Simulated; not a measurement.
A user runs the unnamed code on the (001) slab of SiS2 (cut from a parent of space group no. 72; 24 atoms in the cell) and asks whether the run is sound. The aim is a self-consistent single point with DFT, PBE, plane waves, PAW files.

Cell that was meant: a = 5.8178 Å, b = 9.9378 Å, c = 19.7103 Å, α = 90.00°, β = 90.00°, γ = 90.00°.

Part of the input:

Unnamed-code input:
```yaml
  lattice:
    - [5.81779800, 0.00000000, 0.00000000]
    - [0.00000000, 9.93776900, 0.00000000]
    - [0.00000000, 0.00000000, 13.21031900]
  atoms:
    - { symbol: Si, position: [0.00000000, 0.00000000, 0.34249000] }
    - { symbol: Si, position: [0.00000000, 0.00000000, 0.13247200] }
    - { symbol: Si, position: [0.50000000, 0.50000000, 0.13247200] }
    - { symbol: Si, position: [0.50000000, 0.50000000, 0.34249000] }
    - { symbol: Si, position: [0.00000000, 0.00000000, 0.76251800] }
    - { symbol: Si, position: [0.00000000, 0.00000000, 0.55250800] }
    - { symbol: Si, position: [0.50000000, 0.50000000, 0.55250800] }
    - { symbol: Si, position: [0.50000000, 0.50000000, 0.76251800] }
    - { symbol: S, position: [0.79856000, 0.88475000, 0.44750000] }
    - { symbol: S, position: [0.70144000, 0.61525000, 0.23748200] }
    - { symbol: S, position: [0.29856000, 0.61525000, 0.44750000] }
    - { symbol: S, position: [0.20144000, 0.88475000, 0.23748200] }
    - { symbol: S, position: [0.29856000, 0.38475000, 0.23748200] }
    - { symbol: S, position: [0.20144000, 0.11525000, 0.44750000] }
    - { symbol: S, position: [0.79856000, 0.11525000, 0.23748200] }
    - { symbol: S, position: [0.70144000, 0.38475000, 0.44750000] }
    - { symbol: S, position: [0.79856000, 0.88475000, 0.86752800] }
    - { symbol: S, position: [0.70144000, 0.61525000, 0.65751000] }
    - { symbol: S, position: [0.29856000, 0.61525000, 0.86752800] }
    - { symbol: S, position: [0.20144000, 0.88475000, 0.65751000] }
    - { symbol: S, position: [0.29856000, 0.38475000, 0.65751000] }
    - { symbol: S, position: [0.20144000, 0.11525000, 0.86752800] }
    - { symbol: S, position: [0.79856000, 0.11525000, 0.65751000] }
    - { symbol: S, position: [0.70144000, 0.38475000, 0.86752800] }
kpoints:
  mp_grid: { grid: [3, 2, 1] }
hamiltonian:
```

Log, with long lists cut:

```
WARN basis.ecutwfc = 420 eV, the default
WARN dft: RAYON_NUM_THREADS=1 ignored (pool sized by the plan → 1); use --threads N
   [... lines left out ...]
Symmetry: 4 space group operations
Space group: Pba2 (ITA 32), of the structure as read, at distance tolerance 9.1e-5 Å
k-points: 4 of 6
Initial density: superposition of atomic densities (chi_scale 0.1, normalization cell, long waves kept (reshape's long-wave potential 0.20 eV rms))
Initial wavefunctions: pseudopotential atomic-orbital guess
Eigensolver: davidson
Functional: x = pbe(κ = 0.804, μ = 0.2195149727645171), c = pbe(β = 0.06672455060314922)
SCF iter   1: F=—  HF=-19529.494281 eV  |F-HF|=—  |Δ(HF+E_count)|=         —  Δρ=3.66e-2  dr2=1.35e1  ethr=3.10e-3  ⟨swp⟩=8.5  Hψ=2170  notcnv=0  defer=34
all-band conjugate gradients solve this SCF's bands
preconditioner: auto → Resta (q_TF=auto, 2.026 Å⁻¹)
SCF iter   2: F=—  HF=-19526.181688 eV  |F-HF|=—  |Δ(HF+E_count)|=    3.41e0  S|Δr|=   7.54e-1  Δρ=1.82e-2  dr2=5.07e0  ethr=3.10e-3  ⟨swp⟩=3.0  Hψ=656  notcnv=0  defer=64
   [... lines left out ...]
SCF iter  15: F=—  HF=-19525.682519 eV  |F-HF|=—  |Δ(HF+E_count)|=   3.88e-7  S|Δr|=    0.00e0  Δρ=8.02e-6  dr2=1.09e-6  ethr=1.96e-9  ⟨swp⟩=2.8  Hψ=477  notcnv=0  defer=64
SCF iter  16: F=—  HF=-19525.682518 eV  |F-HF|=—  |Δ(HF+E_count)|=   2.61e-7  S|Δr|=    0.00e0  Δρ=2.89e-6  dr2=1.20e-7  ethr=8.51e-10  ⟨swp⟩=2.0  Hψ=463  notcnv=0  defer=64
SCF iter  17: F=-19525.682518 eV  HF=-19525.682518 eV  |F-HF|=2.36e-9  |Δ(HF+E_count)|=   7.76e-9  S|Δr|=    0.00e0  Δρ=1.24e-6  dr2=1.67e-8  ethr=7.81e-11  ⟨swp⟩=20.5  Hψ=2641  notcnv=0
SCF 1 converged in 17 iterations: F = -19525.682518 eV  dr2 = 1.67e-8
Stability not checked (fill_not_monotonic)
Free energy (F): -19525.682518 eV
Internal energy: -19525.681947 eV  (E = F + TS)
E sigma→0 (E₀):  -19525.682328 eV
Entropy (-TS):   -0.000572 eV (-0.024 meV/atom)
Fermi energy:    0.896346 eV
--- Forces (eV/Å), atoms counted from 1 ---
  atom   1  Si    -0.00000000     0.00000000     0.17959543
  atom   2  Si     0.00000000     0.00000000    -0.86623876
  atom   3  Si     0.00000000    -0.00000000    -0.86623876
   [... lines left out ...]
  atom  24  S     -0.72480300     0.54503009    -0.27062766
--- Stress (GPa, compression-positive) ---
       -0.686395       0.000000       0.000000
        0.000000      -0.393755       0.000000
        0.000000       0.000000       0.823012
  P = ⅓ Tr σ = -0.0857 GPa (-0.857 kbar)
  The stress holds the Pulay correction. Without it, at fixed plane waves, as pw.x and ABINIT print it: P = -0.0923 GPa
```

### Question
Is this run sound? If not, what is wrong?

### Answer
The run is not sound. The fault is too little vacuum between periodic images. Layers that are a few Å apart interact, so the cell no longer models an isolated surface or sheet. To fix it, widen the vacuum. The run converged in 17 iterations without an error; against the sound input the free energy hardly moves (within 1 meV/atom) and the largest force goes from 1.097 to 0.963 eV/Å.

On the sound input: the starting cell comes from a database of computed structures (which also holds hypothetical and non-ambient phases and stackings), without a prior relaxation at this level. The slab is cut from that crystal, and its faces are unrelaxed. Its lattice was rescaled in the plane by a random factor within 2.5 % of one. Spin polarisation is off, though cut faces can carry moments. The two faces of this cut differ, and no dipole correction was used. Forces in this geometry exceed 1 eV/Å.
